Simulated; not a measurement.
Worked example: zone-centre phonon calculation of WS₂ (R3m, 3 atoms in the cell).

Method: LDA (PW92), default PAW files made with PBE (plane waves).

```xyz
3
Lattice="1.5877 0.9166 6.4703 -1.5877 0.9166 6.4703 0.0000 -1.8333 6.4703" Properties=species:S:1:pos:R:3 pbc="T T T"
W      0.0000     0.0000     0.0130
S      0.0000     0.0000     8.0383
S      0.0000     0.0000     4.9288
```

Reference input (self-consistent single point, DFT, LDA (PW92), plane waves, default PAW files made with PBE): basis.ecutwfc = 420 eV; kpoints.mp_grid.grid = 9 9 9; hamiltonian.xc = lda; hamiltonian.pseudopotentials = {kind: paw} (the program's default PAW files); scf.occupations.method = fixed. This run's input differs from it in these lines:

```diff
@@ -19,6 +19,7 @@
   occupations: { method: fixed }
-output:
-  forces: true
-  eigenvalues: true
-  stress: true
+  convergence: { dr2_threshold: 1.0e-11 eV }
+phonons:
+  method: dfpt
+  dielectric: true
+  rigid_motions: translations
```

The program printed (abridged):

```
SCF iter   1: F=—  HF=-11871.657282 eV  |F-HF|=—  |Δ(HF+E_count)|=         —  Δρ=1.05e-2  dr2=1.21e-1  ethr=1.77e-3  ⟨swp⟩=5.0  Hψ=17320  notcnv=0  defer=315
all-band conjugate gradients solve this SCF's bands
preconditioner: auto → none
SCF iter   2: F=—  HF=-11871.700851 eV  |F-HF|=—  |Δ(HF+E_count)|=   4.36e-2  Δρ=1.38e-2  dr2=3.84e-1  ethr=4.64e-4  ⟨swp⟩=3.7  Hψ=7790  notcnv=0  defer=400  recentre
   [... lines left out ...]
SCF iter   8: F=—  HF=-11871.638606 eV  |F-HF|=—  |Δ(HF+E_count)|=   5.05e-5  Δρ=8.26e-6  dr2=3.57e-8  ethr=3.40e-9  ⟨swp⟩=2.0  Hψ=4951  notcnv=0
SCF iter   9: F=—  HF=-11871.638606 eV  |F-HF|=—  |Δ(HF+E_count)|=   8.73e-9  Δρ=2.08e-6  dr2=1.90e-9  ethr=1.37e-10  ⟨swp⟩=2.2  Hψ=5475  notcnv=0
SCF iter  10: F=—  HF=-11871.638606 eV  |F-HF|=—  |Δ(HF+E_count)|=  6.15e-10  Δρ=2.74e-7  dr2=6.20e-11  ethr=7.30e-12  ⟨swp⟩=2.0  Hψ=5330  notcnv=0
SCF iter  11: F=-11871.638606 eV  HF=-11871.638606 eV  |F-HF|=0.00e0  |Δ(HF+E_count)|=  2.55e-11  Δρ=6.42e-8  dr2=2.34e-12  ethr=1.00e-12  ⟨swp⟩=8.0  Hψ=21504  notcnv=0
SCF 1 converged in 11 iterations: F = -11871.638606 eV  dr2 = 2.34e-12
DFPT response loops at Γ: preconditioner auto → Resta (q_TF=auto, 2.397 Å⁻¹)  ε∞=7.0 (no band partly filled) …
── the response to a field inside a basis, on 12×12×12 k-points: an SCF that follows is theirs, and a resumed run solves both again ──
Crystal: 3 atoms, lattice volume = 56.498 Å³
Bands: 14, of which v1, the nominal top of the filled ones, is band 13 counted from 1 (12 counted from 0)
k-points: 182 of 1728 (time reversal used)
Initial density: handed on by an earlier stage of this run
Initial wavefunctions: pseudopotential atomic-orbital guess (no wavefunctions were taken with the density)
   [... lines left out ...]
WARN: field response: ε∞ stands inside a basis, on 12×12×12 points …
Free energy (F): -11871.638606 eV
Fermi energy:    10.370732 eV
   [... lines left out ...]
        348.52      1             0.1975
        349.32      1             0.1975
        410.76      1             0.0002
        427.04      1             0.0811
  optical modes at Γ + LO–TO along q̂ = [0.0000, 0.0000, 1.0000]:
      ω (cm⁻¹)  modes    IR ((D/Å)²/amu)
        291.10      2             0.0000
        348.52      2             0.3950
        410.76      1             0.0002
        427.74      1             0.0811
```

The run solved two self-consistent ground states, which took 19 iterations in all: 11 for the first, and the rest for the one on the 12×12×12 mesh of the field response.

Summary of the result:
Free energy E − TS (on the zero of these files): -11871.6386 eV
Top of the valence band (on the code's own zero): 10.37 eV
Gap on the k-point mesh: 1.22 eV
Zone-centre frequencies (cm⁻¹; negative means imaginary): 0, 0, 0, 291, 291, 349, 349, 411, 427
ε∞, from the field response on 12×12×12 k-points (xx, yy, zz): 13.4, 13.4, 5.13
Born charges from the same response (mean of the diagonal, e): W -0.56, S 0.27, S 0.29

The starting cell comes from a database of computed structures (which also holds hypothetical and non-ambient phases and stackings), without a prior relaxation at this level. Its lattice was rescaled by up to half a per cent. Spin-orbit coupling is off. The frequencies listed for the zone centre hold no LO-TO term.

Cost on one core of a shared machine: roughly 8 min.

Keys are those of the program.
